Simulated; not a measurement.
**What biaxial strain −0.42 %, plane normal [111], relaxed out of plane does to RbBr**

The reference is RbBr in the rock salt structure (space group Fm-3m, No. 225; a = 7.0177 Å). Axes: x, y, z lie along the cube axes.

Perturbation: biaxial strain −0.42 %, plane normal [111], relaxed out of plane (Cartesian); in-plane vectors clamped, the third vector and the atoms free.

Computed with plane-wave PAW DFT at the PBE level (unnamed code 420 eV), spin-orbit coupling left out. Γ-centred 8×8×8 mesh, Fermi–Dirac width 0.05 eV.

```csv
quantity,base,changed,shift
volume per atom,43.20 Å³,43.03 Å³,-0.17 Å³
space group,Fm-3m (No. 225),R-3m (No. 166),–
energy relative to the base (free energy F),0 meV/atom,+0.1 meV/atom,+0.1 meV/atom
"pressure (mean of the normal stresses, compression positive)",0.00 GPa,0.05 GPa,+0.05 GPa
band gap,4.19 eV,4.20 eV,+0.005 eV
gap character,direct at Γ,direct at Γ,–
electron mass,0.39 mₑ (at Γ),0.38 mₑ (at Γ),–
"valence-band top at Γ (three highest levels, from the VBM)","0.00, 0.00, 0.00 eV","0.00, 0.00, -0.01 eV",–
"valley order (the lowest conduction-band minima on the path, energy above the VBM, named in the base's zone)",Γ 4.19 eV; X along ⟨100⟩ 5.67 eV,Γ 4.20 eV; X along [010] 5.67 eV,–
out-of-plane strain,–,+0.44 %,–
```

Final structure (turned so that z lies along the plane normal):

```
RbBr
1.0
    4.94143     0.00000     0.00000
    2.47072     4.27941     0.00000
    2.47072    -1.42647     4.06949
Rb Br
1 1
Direct
  0.00000   0.00000   0.00000
  0.00000   0.50000   0.50000
```

Cost of the whole job for the changed cell (relaxation, final SCF and bands): very roughly 30 core-seconds.

Masses are band curvatures over ±0.01 Å⁻¹ around the edge. No phonon test of stability was made. Labels are those of the standard path for the cell's own space group.
